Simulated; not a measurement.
Related cells compared by their density of states at the Fermi level.

Cell A: TiN (rock salt, Fm-3m), 2 atoms in the cell; spin state with PBE: run without spin, k-point mesh 14×14×14 on the run's own vectors.
```cif
data_NTi
_chemical_formula_sum 'Ti1 N1'
_space_group_name_H-M_alt 'P 1'
_space_group_IT_number 1
_cell_length_a 3.00299
_cell_length_b 3.00299
_cell_length_c 3.00299
_cell_angle_alpha 60.000
_cell_angle_beta 60.000
_cell_angle_gamma 60.000
loop_
_space_group_symop_operation_xyz
  'x, y, z'
loop_
_atom_site_label
_atom_site_type_symbol
_atom_site_fract_x
_atom_site_fract_y
_atom_site_fract_z
_atom_site_occupancy
Ti1 Ti 0.00000 0.00000 0.00000 1
N1 N 0.50000 0.50000 0.50000 1
```

Cell B: W (bcc, Im-3m), 1 atom in the cell; spin state with PBE: run without spin, k-point mesh 26×26×26 on the run's own vectors.
```yaml
crystal:
  lattice:
    - [-1.59192, 1.59192, 1.59192]
    - [1.59192, -1.59192, 1.59192]
    - [1.59192, 1.59192, -1.59192]
  atoms:
    - { symbol: W, position: [0.00000, 0.00000, 0.00000] }
```

Cell C: Co (hcp, P6₃/mmc), 2 atoms in the cell; spin state with PBE: parallel moments, net moment 3.2 μB a cell, k-point mesh 30×30×16 on the run's own vectors.
```
Co
1.0
    2.49344     0.00000     0.00000
   -1.24672     2.15938     0.00000
    0.00000     0.00000     4.03696
Co
2
Direct
  0.33333   0.66667   0.25000
  0.66667   0.33333   0.75000
```

Cell D: Ru (hcp, P6₃/mmc), 2 atoms in the cell; spin state with PBE: run without spin, k-point mesh 30×30×14 on the run's own vectors.
```
Ru
1.0
    2.72164     0.00000     0.00000
   -1.36082     2.35701     0.00000
    0.00000     0.00000     4.29372
Ru
2
Direct
  0.33333   0.66667   0.25000
  0.66667   0.33333   0.75000
```

Plane-wave PAW calculations with the program, its PAW set soft_1, cutoff 420 eV, 500 eV for r2SCAN. The structures are at rest with PBE; other levels are single points on them. Neutral cells; Fermi-Dirac smearing of at most 0.10 eV in the solids, energies taken to zero width. The lattices are those relaxed with PBE, so at other levels the solids can be strained, which adds to the spread. Spin-orbit coupling is left out. The d electrons get no Hubbard U. Spin states are those reached from the starting moments, not proven ground states. A dispersion term ran beside these levels; it doesn't touch the electrons. Cell C has a net moment of 3.5 μB with r2SCAN and 3.2 μB with PBE. Both spins, broadened by a Gaussian of 0.2 eV on the run's mesh.

Problem. What does r2SCAN give for the density of states at the Fermi level of each cell (states/eV per atom)?

Solution. 
```json
[
 {"system": "A", "r2SCAN": "0.44"},
 {"system": "B", "r2SCAN": "0.41"},
 {"system": "C", "r2SCAN": "0.83"},
 {"system": "D", "r2SCAN": "0.81"}
]
```

With r2SCAN the value is lowest for B and highest for C.

Problem. How do the other levels compare?

Solution. 
```
system   PBE
------  ----
A       0.45
B       0.47
C       0.91
D       0.84
```

With PBE the value is lowest for A and highest for C.
